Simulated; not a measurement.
Defect calculation: Os vacancy + C interstitial in hcp Os

Calculation: PBE, PAW (plane waves to 420 eV). Cell and caveats: 48-site cell; 4×4×4 shifted k-points; start: the Os site; off centre in the vacancy; energies good to tenths of an eV; the off-centre start has no symmetry (P1), so none constrained the relaxation; relaxed from one start, so a lower configuration may exist; flagged in the runs: a host that isn't quite at rest in this cell.

Neighbours after relaxation, in Å: of the emptied site: C 1.66; of the C atom: Os 2.00, Os 2.01, Os 2.01, Os 2.02, Os 2.21.

Formation energies E_f are those of the neutral cell. Chemical conditions: host crystal and elements as references (Δμ(Os) = 0.00 eV, Δμ(C) = 0.00 eV; C taken from its element, since no compound that bounds it was computed at this level; only phases computed here count, gases as isolated molecules at 0 K). Reference phases: C: graphite, Os: hcp Os.

The name describes the start; the neighbours show where the atoms ended.

```csv
charge,moment (μB),largest move off a lattice site (Å),"E_f, host crystal and elements as references (eV)"
0,not spin-polarised,0.10,4.47
```

Flagged in the runs: a host that isn't quite at rest in this cell.
